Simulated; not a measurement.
**The (100) surface of rutile SnO2 in its 1x1 cell (cut with top plane Sn, bottom plane Sn), relaxed from an ideal cut (the real face may reconstruct), outermost plane spacing 0.93 Å in the ideal cut (one of several cuts of this face), with 1 Sn a cell over the bulk's ratio**

The numbers are results of r2SCAN, at the PBE geometry (plane waves to 500 eV, PAW), not measurements.

Model: 16-atom slab, O10Sn6, 12.1 Å thick at the start, 8x5x1 mesh, Fermi-Dirac 0.025 eV, dipole correction, single point; on the structure that PBE left under its start's symmetry; no spin, no spin-orbit, no U.

| Property | Result |
|---|---|
| ionisation potential (bulk valence edge below the top vacuum level) | 6.46 eV |
| electron affinity (the ionisation potential less the bulk band gap) | 5.13 eV |
| cost | roughly 2.4 core-minutes |
